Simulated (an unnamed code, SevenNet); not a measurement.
For CoGe (C2/m, No. 12, 8 atoms in the cell; start mp-21237), the machine-learned potential SevenNet-l3i5 (trained on PBE and PBE+U data) gives:

```
Quantity                              Value
---------------------------  --------------
equilibrium volume per atom   13.43 Å³/atom
enthalpy of formation        -0.254 eV/atom
```

What does r²SCAN+rVV10 (plane waves, PAW; the unnamed code) give for the same quantities?


- equilibrium volume per atom: 12.84 Å³/atom (falls by 4.4 %)
- formation enthalpy: -0.085 eV/atom (moves by +0.169 eV/atom)

Changes are worked out from the printed values.

Unless a cell is named, each level is at its own relaxed cell (SevenNet-l3i5 13.43, r²SCAN+rVV10 12.84 Å³/atom).

The crystal itself was run without spin with r²SCAN+rVV10; a magnetic state was not tried in these runs.

Caveats: the relaxation could not lower the start's symmetry, so the cell can be a saddle point above a distorted one (SevenNet-l3i5, r²SCAN+rVV10). The unnamed code's density-functional and Hartree–Fock values are scalar-relativistic unless marked +SOC, with PAW data made under PBE.

A start named mp-… is a Materials Project structure, which need not be a measured phase.
